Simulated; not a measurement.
Take K$_{2}$S in the anti-fluorite structure (space group Fm-3m, No. 225; a = 7.4620 Å) as the base. Axes: x, y, z lie along the cube axes.

Method: plane-wave PAW DFT at the PBE level (unnamed code 420 eV), without spin-orbit coupling.

Perturbation: uniaxial strain ε_zz = +1.50 %, all other strain components held at zero; the atoms relax in the strained cell.

Predict the stress tensor and what it implies for the stiffness.

Stress of the strained cell less that of the base (GPa, compression positive):
```
  -0.15    0.00    0.00
   0.00   -0.15    0.00
   0.00    0.00   -0.50
```

Then −Δσ_ii/ε with ε = 0.0150 gives secant stiffness values (nonlinear terms included at this strain): C33 ≈ 34 GPa.

Whether these cells are dynamically stable was not tested.
